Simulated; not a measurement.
We consider Fe₂Si (P-3m1, No. 164; start mp-22787), described by PBE-D4 (plane waves, PAW).

Settings: plane-wave cutoff 500 eV, spin-polarised start, scalar-relativistic PAW data made under PBE.

Cell (relaxed at this level):

Space group P-3m1 (No. 164); a = b = 3.893 Å, c = 4.790 Å, α = β = 90.00°, γ = 120.00°

```tsv
atom	site	symmetry	x	y	z
Fe	2d	3m.	0.6667	0.3333	0.3221
Fe	1b	-3m.	0.0000	0.0000	0.5000
Fe	1a	-3m.	0.0000	0.0000	0.0000
Si	2d	3m.	0.3333	0.6667	0.1796
```

### Question
Estimate the magnetic moment (largest site, within a sphere) that the calculation returns.

### Answer

- magnetic moment (largest site, within a sphere): 2.53 μB

Note: the run started with the Fe moment on 1a antiparallel to the other Fe moments, but ended with all Fe moments parallel (2.53 μB on 1b, 0.71 μB on 2d, 0.19 μB on 1a); other magnetic orders were not searched, so a lower state may exist; the relaxation could not lower the start's symmetry, so the cell can be a saddle point above a distorted one.

Moments are spin moments.

Computed values are for the static lattice.

A start named mp-… is a Materials Project structure, which can be a computed phase never made.
